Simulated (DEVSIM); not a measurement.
Structure: TiN/Ta2O5/p-Ge capacitor, at 400 K.

Layer 1 from the left is Ta2O5, thickness (nm) 19.0. Layer 2 from the left is Ge, thickness (nm) 4300, Na (cm⁻³) 9.5e14.

Metal gate on the left, work function 4.7 eV. Fixed charge at the semiconductor interface 0 cm⁻² (in units of +e); no interface traps.

Constants are typed, rounded textbook-type inputs, not results; the design itself was drawn at random and stands for no fabricated device. Values at 300 K; Nc and Nv go as T^1.5, mobilities as T to minus their exponent, the gap by Varshni's rule with the affinity fixed.

Ta2O5: gap (eV) 4.4, affinity (eV) 3.3, permittivity 24. Ge: gap (eV) 0.664, affinity (eV) 4, permittivity 16, Nc (cm⁻³) 1.04e19, Nv (cm⁻³) 6e18, Varshni α (eV/K) 0.000477, Varshni β (K) 235.

DEVSIM, 1D Poisson equation in equilibrium, Boltzmann statistics, complete ionisation; no quantum confinement or tunnelling. Metal contacts follow the ideal Schottky-Mott rule: no Fermi-level pinning, no interface dipoles.

What does the simulation give for the minimum of the low-frequency capacitance, the flat-band voltage, the threshold voltage (band bending 2φF)?

minimum of the low-frequency capacitance 0.125 μF/cm²; flat-band voltage 0.37 V; threshold voltage (band bending 2φF) 0.39 V.
